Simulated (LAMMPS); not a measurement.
Fault surfaces of V (bcc) on several planes, rigid shifts with relaxation along the normal.

All values are model results, not measurements: classical force field (static), pair style eam/fs, file VFe_mm.eam.fs, run in LAMMPS.

```
plane    largest on the first line  largest on the surface  first line along
-------  -------------------------  ----------------------  ----------------
(-1-12)                 1280 mJ/m²              3960 mJ/m²             [111]
(-110)                  1080 mJ/m²              2460 mJ/m²             [111]
(-2-13)                 1240 mJ/m²                       -             [111]
(001)                   2750 mJ/m²                       -             [100]
```

Row (001) has no largest value on the surface: at some shifts off the first line the halves part fully, and the energy levels off at that of two free surfaces, which is no fault energy. The value on the first line lies below that level. For (-2-13), only the first line was run.
